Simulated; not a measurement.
Start from HgS in the zinc blende structure (space group F-43m, No. 216; a = 5.876 Å). Axes: x, y, z lie along the cube axes.

All numbers come from PBEsol/PAW, no SOC.

Base values:

| Property | Result |
|---|---|
| Shortest interatomic distance | 2.544 Å |
| Pressure | 0.0 GPa |

One thing is altered: tensor shear ε_xy = +2.00 % (engineering shear γ = 0.0400), atoms relaxed at fixed cell.

What does the calculation give for the valley order after the change?

The valley order (the lowest conduction-band minima on the path, energy above the VBM, named in the base's zone) is Γ 0.03 eV; L along [1-1-1] 1.34 eV.

What does the calculation give for the shortest interatomic distance after the change?

The shortest interatomic distance shrinks by 0.002 Å, from 2.544 Å to 2.542 Å.

What happens to the energy relative to the base?

The energy grows by 3.1 meV/atom.

Estimate the effect on the pressure.

The pressure (mean of the normal stresses, compression positive) is nearly the same (0.0 GPa against -0.1 GPa).

With Hg present, leaving out spin-orbit coupling can change the band edges. The cells carry an imposed strain or load. Whether these cells are dynamically stable was not tested. The final runs are not spin-polarised.
